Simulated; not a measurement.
Migration barriers of dopant-vacancy pairs in covalent semiconductors: PBE bands (plane waves to 420 eV, PAW, climbing-image NEB) beside r2SCAN single points (500 eV) at the PBE geometries. Forward barriers of single hops from the lowest site run, static nuclei, no finite-size correction. The rows are a random draw from the bands that converged and passed our checks of state and shape. Saddle orders were checked for a part of the study's bands only and are not shown. Vacancies start on their lattice site; split forms were not set up. Charge states are imposed.

```tsv
Defect	Route	Hop (Å), direction in the unit cell	End over start, densest mesh run (eV)	Cell and PBE mesh	r2SCAN k-points	PBE (eV)
Si-vacancy pair (Si on Al, Al vacant) in zinc-blende AlP, charge -2	a nearby Al jumps into the vacancy (Si-vacancy distance between ideal sites 3.90 Å throughout)	3.64 along (-0.47, 0.00, 0.47)	0.00	64 sites, 2×2×2 shifted	same mesh	1.52
Ge-vacancy pair (Ge on Al, Al vacant) in zinc-blende AlP, charge -2	a nearby Al jumps into the vacancy (Ge-vacancy distance between ideal sites 3.90 Å throughout)	3.67 along (-0.47, 0.00, 0.47)	0.00	64 sites, 2×2×2 shifted	same mesh	1.62
Si-vacancy pair (Si on Al, Al vacant) in zinc-blende AlP, charge -2	a nearby Al jumps into the vacancy (Si-vacancy distance between ideal sites 3.90 → 6.75 Å)	3.69 along (-0.47, -0.48, 0.00)	0.32	64 sites, 2×2×2 shifted	same mesh	1.66
Ge-vacancy pair (Ge on Al, Al vacant) in zinc-blende AlP, charge -2	a nearby Al jumps into the vacancy (Ge-vacancy distance between ideal sites 3.90 Å throughout)	3.74 along (0.48, 0.48, 0.00)	0.00	64 sites, 2×2×2 shifted	same mesh	1.67
Si-vacancy pair (Si on Al, Al vacant) in zinc-blende AlP, charge -2	a nearby Al jumps into the vacancy (Si-vacancy distance between ideal sites 3.90 Å throughout)	3.74 along (0.48, 0.48, 0.00)	0.00	64 sites, 2×2×2 shifted	same mesh	1.58
Ge-vacancy pair (Ge on Al, Al vacant) in zinc-blende AlP, charge -2	a nearby Al jumps into the vacancy (Ge-vacancy distance between ideal sites 3.90 → 6.75 Å)	3.68 along (-0.47, -0.47, 0.00)	0.29	64 sites, 2×2×2 shifted	same mesh	1.66
```

Task: What does r2SCAN give for each row, and how does it differ from PBE over these rows?

Result: In the order of the rows: 1.67, 1.77, 1.82, 1.83, 1.75, 1.81 eV. Against PBE it lies higher in 6 of 6 rows and lower in 0 (differences over 0.03 eV). The mean difference is +0.16 eV (median +0.16) and the mean size 0.16 eV; the largest, +0.17 eV, is in row 5.
